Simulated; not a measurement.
Electronic density of states of amorphous carbon (C₁₂₀), density 1.97 g/cm³, on a 2×2×2 Γ-centred mesh with a Gaussian width of 0.1 eV; energies count from the Fermi level. Cell and mesh are small, so fine structure isn't converged. Computed with PBE, scalar-relativistic without spin-orbit coupling (plane waves to 420 eV, PAW). Sampling: a 2×2×2 Γ-centred mesh; Fermi-Dirac width 0.01 eV; collinear spin, started from moments on atoms (at the end a net moment of 0.2 μB, with unpaired spins of both signs, a broken-symmetry state; no other order was tried). In the spin-polarised cell the level spacing at the Fermi energy can part levels of unlike spin. The levels at the Fermi energy are partly filled. A closed spacing in one fast-quenched cell at PBE doesn't show the material to be a metal.

A CHGNet melt-quench gave the starting glass, which DFT then relaxed. The hot cell started wider than the set density and was brought back towards it in steps. It is the lowest in DFT energy of 4 quenches. It is a model cell: composition and starting density were chosen by hand, and all elements were melted together. No dispersion term was used. A short ab initio anneal came between quench and relaxation. Its density started from a set value of 1.98 and ended at 1.97 g/cm³. Cooling (nominally 390 K/ps over its main leg) ran many orders faster than in experiment, which tends to leave more defects and strain. Values belong to this one cell and scatter from quench to quench. The volume was held where the preparation left it and the shape relaxed, at a PBE pressure of 3.6 GPa. Stress components on the final sampling reach 3.6 GPa. On a 2×2×2 Γ-centred mesh force components of up to 0.23 eV/Å stay, since the relaxation ran on one k-point at (1/4, 1/4, 1/4).

```
E - EF (eV)  states/(eV atom)
-----------  ----------------
-12.00                   0.14
-11.90                   0.17
-11.80                   0.17
-11.70                   0.17
-11.60                   0.18
-11.50                   0.18
-11.40                   0.18
-11.30                   0.16
-11.20                   0.17
-11.10                   0.18
-11.00                   0.18
-10.90                   0.18
-10.80                   0.16
-10.70                   0.14
-10.60                   0.14
-10.50                   0.18
-10.40                   0.20
-10.30                   0.20
-10.20                   0.21
-10.10                   0.18
-10.00                   0.17
-9.90                    0.18
-9.80                    0.18
-9.70                    0.20
-9.60                    0.18
-9.50                    0.18
-9.40                    0.21
-9.30                    0.21
-9.20                    0.24
-9.10                    0.25
-9.00                    0.23
-8.90                    0.22
-8.80                    0.21
-8.70                    0.23
-8.60                    0.24
-8.50                    0.24
-8.40                    0.24
-8.30                    0.26
-8.20                    0.28
-8.10                    0.27
-8.00                    0.26
-7.90                    0.26
-7.80                    0.29
-7.70                    0.28
-7.60                    0.26
-7.50                    0.29
-7.40                    0.30
-7.30                    0.29
-7.20                    0.31
-7.10                    0.34
-7.00                    0.34
-6.90                    0.33
-6.80                    0.30
-6.70                    0.30
-6.60                    0.30
-6.50                    0.35
-6.40                    0.36
-6.30                    0.34
-6.20                    0.32
-6.10                    0.32
-6.00                    0.35
-5.90                    0.37
-5.80                    0.36
-5.70                    0.34
-5.60                    0.33
-5.50                    0.37
-5.40                    0.37
-5.30                    0.31
-5.20                    0.28
-5.10                    0.31
-5.00                    0.32
-4.90                    0.32
-4.80                    0.34
-4.70                    0.31
-4.60                    0.32
-4.50                    0.34
-4.40                    0.34
-4.30                    0.31
-4.20                    0.28
-4.10                    0.28
-4.00                    0.28
-3.90                    0.29
-3.80                    0.31
-3.70                    0.29
-3.60                    0.25
-3.50                    0.19
-3.40                    0.15
-3.30                    0.18
-3.20                    0.21
-3.10                    0.21
-3.00                    0.25
-2.90                    0.23
-2.80                    0.20
-2.70                    0.21
-2.60                    0.20
-2.50                    0.19
-2.40                    0.21
-2.30                    0.24
-2.20                    0.24
-2.10                    0.23
-2.00                    0.20
-1.90                    0.17
-1.80                    0.18
-1.70                    0.19
-1.60                    0.17
-1.50                    0.16
-1.40                    0.18
-1.30                    0.20
-1.20                    0.18
-1.10                    0.17
-1.00                    0.18
-0.90                    0.19
-0.80                    0.16
-0.70                    0.12
-0.60                    0.15
-0.50                    0.18
-0.40                    0.15
-0.30                    0.11
-0.20                    0.13
-0.10                    0.17
0.00                     0.16
0.10                     0.13
0.20                     0.13
0.30                     0.15
0.40                     0.16
0.50                     0.15
0.60                     0.13
0.70                     0.12
0.80                     0.10
0.90                     0.09
1.00                     0.11
1.10                     0.12
1.20                     0.10
1.30                     0.11
1.40                     0.15
1.50                     0.14
1.60                     0.14
1.70                     0.15
1.80                     0.12
1.90                     0.13
2.00                     0.15
2.10                     0.17
2.20                     0.19
2.30                     0.19
2.40                     0.20
2.50                     0.18
2.60                     0.16
2.70                     0.18
2.80                     0.18
2.90                     0.18
3.00                     0.15
3.10                     0.15
3.20                     0.19
3.30                     0.23
3.40                     0.23
3.50                     0.16
3.60                     0.12
3.70                     0.14
3.80                     0.14
3.90                     0.14
4.00                     0.14
4.10                     0.15
```
